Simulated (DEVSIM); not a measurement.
System: TiN/AlN/n-Si capacitor, at 300 K.

Layer 1 from the left is AlN, thickness (nm) 3.00. Layer 2 from the left is Si, thickness (nm) 10000, Nd (cm⁻³) 3.3e15.

Metal gate on the left, work function 4.7 eV. Fixed charge at the semiconductor interface 1.1e12 cm⁻² (in units of +e); interface traps 3e11 cm⁻² eV⁻¹, uniform in energy, neutral level at 0.5 of the gap above the valence band.

The device is made up for the run: typed textbook-type constants, with dimensions and the other settings drawn at random. Values at 300 K.

AlN: gap (eV) 6.1, affinity (eV) 1.9, permittivity 8.5. Si: gap (eV) 1.124, affinity (eV) 4.05, permittivity 11.7, Nc (cm⁻³) 2.86e19, Nv (cm⁻³) 3.1e19.

DEVSIM, 1D Poisson equation in equilibrium, Boltzmann statistics, complete ionisation; no quantum confinement or tunnelling. Metal contacts follow the ideal Schottky-Mott rule: no Fermi-level pinning, no interface dipoles.

Q: What does the simulation give for the threshold voltage (band bending 2φF), the minimum of the low-frequency capacitance?

A: threshold voltage (band bending 2φF) -0.32 V; minimum of the low-frequency capacitance 0.0696 μF/cm².
